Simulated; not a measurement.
# A self-consistent single point of a (111) slab of Sr (cut from a parent of space group no. 225; 3 atoms in the cell) with the unnamed code

Level of theory: PBE (plane waves, PAW; the unnamed code).

Input:

Unnamed-code input:
```yaml
crystal:
  lattice:
    - [4.28631200, 0.00000000, 0.00000000]
    - [2.14315600, 3.71205500, 0.00000000]
    - [0.00000000, 0.00000000, 20.99951100]
  atoms:
    - { symbol: Sr, position: [0.00000000, 0.00000000, 0.33334100] }
    - { symbol: Sr, position: [0.33333300, 0.33333300, 0.49999800] }
    - { symbol: Sr, position: [0.66666700, 0.66666700, 0.66665900] }
basis:
  ecutwfc: 420.0
kpoints:
  mp_grid: { grid: [8, 8, 1] }
hamiltonian:
  xc: pbe
  pseudopotentials: { kind: paw }
scf:
  occupations: { method: fermi_dirac, width: 0.1 }
output:
  forces: true
  eigenvalues: true
  stress: true
```

Log, with long lists cut:

```
WARN the atoms were moved onto the symmetric positions of the space group found under crystal.symmetry.tolerance 1.0e-5 (fractional …
WARN dft: RAYON_NUM_THREADS=1 ignored (pool sized by the plan → 1); use --threads N
Pseudopotentials: kind: paw
Pseudopotential: Sr, paw, valence charge 10
Crystal: 3 atoms, lattice volume = 334.124 Å³
Basis set: ecut = 420 eV, 6473 PW (Γ), exchange–correlation on 60×60×288 points (8 copies of the dense FFT grid, shifted against one another)
Bands: 19, of which v1, the nominal top of the filled ones, is band 15 counted from 1 (14 counted from 0)
Symmetry: 12 space group operations
Space group: P-3m1 (ITA 164), of the structure as read, at distance tolerance 6.9e-5 Å
k-points: 10 of 64
Initial density: superposition of atomic densities (neutral atoms: chi_scale 0, normalization atom), corrected by the library's trained network
Initial wavefunctions: pseudopotential atomic-orbital guess
Eigensolver: davidson
Functional: x = pbe(κ = 0.804, μ = 0.2195149727645171), c = pbe(β = 0.06672455060314922)
SCF iter   1: F=—  HF=-10632.064304 eV  |F-HF|=—  |Δ(HF+E_count)|=         —  Δρ=1.89e-3  dr2=2.30e-1  ethr=1.77e-3  ⟨swp⟩=12.9  Hψ=3014  notcnv=0
all-band conjugate gradients solve this SCF's bands
automatic band count: the SCF goes on with 23 bands, as 19 were too few: the levels above may hold too much charge
preconditioner: auto → LDOS
SCF iter   2: F=—  HF=-10632.050262 eV  |F-HF|=—  |Δ(HF+E_count)|=   1.40e-2  Δρ=6.41e-4  dr2=8.03e-3  ethr=7.68e-4  ⟨swp⟩=2.5  Hψ=343  notcnv=0
SCF iter   3: F=—  HF=-10632.050847 eV  |F-HF|=—  |Δ(HF+E_count)|=   5.85e-4  Δρ=2.32e-4  dr2=6.29e-4  ethr=2.68e-5  ⟨swp⟩=2.8  Hψ=362  notcnv=0
SCF iter   4: F=—  HF=-10632.050877 eV  |F-HF|=—  |Δ(HF+E_count)|=   3.03e-5  Δρ=1.42e-4  dr2=1.21e-4  ethr=2.10e-6  ⟨swp⟩=2.0  Hψ=353  notcnv=0
SCF iter   5: F=—  HF=-10632.050859 eV  |F-HF|=—  |Δ(HF+E_count)|=   1.75e-5  Δρ=3.37e-5  dr2=1.28e-5  ethr=4.02e-7  ⟨swp⟩=2.2  Hψ=329  notcnv=0
SCF iter   6: F=—  HF=-10632.050631 eV  |F-HF|=—  |Δ(HF+E_count)|=   2.28e-4  Δρ=7.00e-6  dr2=9.45e-7  ethr=4.28e-8  ⟨swp⟩=1.7  Hψ=265  notcnv=0
SCF iter   7: F=-10632.050631 eV  HF=-10632.050631 eV  |F-HF|=8.66e-9  |Δ(HF+E_count)|=   9.75e-8  Δρ=2.02e-6  dr2=3.04e-8  ethr=3.33e-10  ⟨swp⟩=10.9  Hψ=1312  notcnv=0
SCF 1 converged in 7 iterations: F = -10632.050631 eV  dr2 = 3.04e-8
SCF converged after 7 iterations
Free energy (F): -10632.050631 eV
Harris-Foulkes:  -10632.050631 eV  (|F-HF|=8.66e-9)
Internal energy: -10631.918449 eV  (E = F + TS)
E sigma→0 (E₀):  -10631.984540 eV
Entropy (-TS):   -0.132183 eV (-44.061 meV/atom)
Fermi energy:    1.279623 eV
--- Per-component energies (eV) ---
  E_band       = -527.891536
  E_kinetic    = 722.529353
  E_local      = -7186.165645  (includes V_loc(G=0)·N_el)
  E_nonlocal   = 608.878523
  E_hartree    = 2962.582753
  E_xc         = -512.474100
  E_vxc        = -476.121385  (∫ρ·V_xc dr)
  E_paw        = -8084.174418  (= ΣΔE_a)
  E_vpaw       = -122.167308  (= ΣTr[D̂ρ^β])
  E_aug_tail   = -0.000004  (compensation charges beyond the density's cutoff)
  E_ewald      = 856.905090
  E_smearing   = -0.132183  (= −TS)
  E_closure    = 0.000000  (closes the sum)
  Σ components = -10632.050631   (vs F -10632.050631, Δ=0.00e0)
--- Forces (eV/Å), atoms counted from 1 ---
  atom   1  Sr    -0.00000000     0.00000000     0.07738616
  atom   2  Sr     0.00000000     0.00000000     0.00000000
  atom   3  Sr     0.00000000     0.00000000    -0.07738616
  max |Σ_I F_I| component: 2.78e-17 eV/Å
--- Stress (GPa, compression-positive) ---
       -0.057324      -0.000000      -0.000000
       -0.000000      -0.057324      -0.000000
       -0.000000      -0.000000      -0.259287
  P = ⅓ Tr σ = -0.1246 GPa (-1.246 kbar)
  The stress holds the Pulay correction. Without it, at fixed plane waves, as pw.x and ABINIT print it: P = -0.1255 GPa
--- Band table (eV; the first three rows and the last of 10) ---
  k-point 0: bands = ["-35.6671", "-35.6670", "-35.2894", "-17.7120", "-17.7026", "-17.5418", "-17.5418", "-17.5416", "-17.5416", "-17.2812", "-17.1954", "-17.1954", "-2.1151", "-1.4488", "-0.4611", "1.3425", "1.7203", "2.3137", "3.1047", "3.4498", [...]
  k-point 1: bands = ["-35.6658", "-35.6658", "-35.2882", "-17.7080", "-17.7002", "-17.5631", "-17.5626", "-17.5468", "-17.5466", "-17.2789", "-17.2162", "-17.2004", "-1.8983", "-1.2357", "-0.2465", "1.3729", "1.8089", "2.3625", "3.0324", "3.1014", [...]
  k-point 2: bands = ["-35.6628", "-35.6628", "-35.2851", "-17.6986", "-17.6944", "-17.6141", "-17.6123", "-17.5589", "-17.5585", "-17.2737", "-17.2659", "-17.2124", "-1.2898", "-0.6491", "0.3243", "1.4505", "1.9724", "2.2857", "2.4214", "2.5759", [...]
  k-point 9: bands = ["-35.6576", "-35.6576", "-35.2799", "-17.6841", "-17.6827", "-17.6589", "-17.6565", "-17.6203", "-17.6193", "-17.3096", "-17.2727", "-17.2653", "0.8825", "1.0674", "1.2001", "1.5628", "1.6107", "1.9770", "2.0811", "2.1324", [...]
```

The run converged in 7 iterations.

The starting cell has typed, rounded lattice constants, without a prior relaxation at this level. The slab is cut from that crystal, and its faces are unrelaxed. Its lattice was rescaled by up to half a per cent.
